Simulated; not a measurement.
# SrO, carrier doping

Start from SrO in the rock salt structure (space group Fm-3m, No. 225; a = 5.195 Å).

Carriers are added at fixed cell with a uniform background; the Fermi–Dirac width is that of 300 K.

Levels (PAW): PBE (420 eV, no SOC); PBEsol (420 eV, scalar-relativistic without spin-orbit coupling).

The base cell above is that of PBE; each level relaxes its own structures.

Notes on the quantities. Fermi level from band edge: Fermi level relative to the doped band's edge (positive inside the band; to 0.05 eV).

| case | Fermi level from band edge, PBE | Fermi level from band edge, PBEsol |
|---|---|---|
| electrons 7.0×10^20 cm⁻³ | +0.25 eV | +0.25 eV |
| electrons 2.0×10^21 cm⁻³ | +0.45 eV | +0.45 eV |
| electrons 3.0×10^21 cm⁻³ | +0.60 eV | +0.60 eV |
| electrons 5.0×10^21 cm⁻³ | +0.80 eV | +0.85 eV |
| holes 7.0×10^20 cm⁻³ | +0.05 eV | +0.05 eV |
| holes 2.0×10^21 cm⁻³ | +0.10 eV | +0.10 eV |
| holes 3.0×10^21 cm⁻³ | +0.10 eV | +0.10 eV |
| holes 5.0×10^21 cm⁻³ | +0.15 eV | +0.10 eV |

The two levels differ by at most about 0.05 eV. Near ties aside, they put the cases in the same order.

Carriers are added with a uniform compensating background; total energy and stress of such cells depend on the potential's zero and are not compared; many-body gap narrowing is missing at this level. All runs are without spin polarisation, so a magnetic state of the holes in the flat O 2p bands, which could shift their Fermi levels, was not tested. No phonon test of stability was made.
